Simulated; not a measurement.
AlAs (F-43m), the program with r2SCAN with spin-orbit coupling, rigid bands: N_v = 2.37e19 cm⁻³ at 300 K and a hole conductivity mass of 0.593 mₑ.

**Question.** For 1e16 holes per cm³ at 300 K, place the Fermi level, estimate the Seebeck coefficient of a parabolic band with constant τ, and give mobility and conductivity for τ = 5 fs.

**Answer.** The level lies k_BT ln(N_v/p) = 0.201 eV above the valence-band maximum. S ≈ +(k_B/e)[ln(N_v/p) + 5/2] = 885 μV/K, against 895 μV/K from the full bands (mean over directions). μ = eτ/m = 14.8 cm²/(V·s) and σ = peμ = 0.0238 S/cm. τ is assumed, not computed.

Band transport and this doping are assumed; polarons and phonon drag are left out.
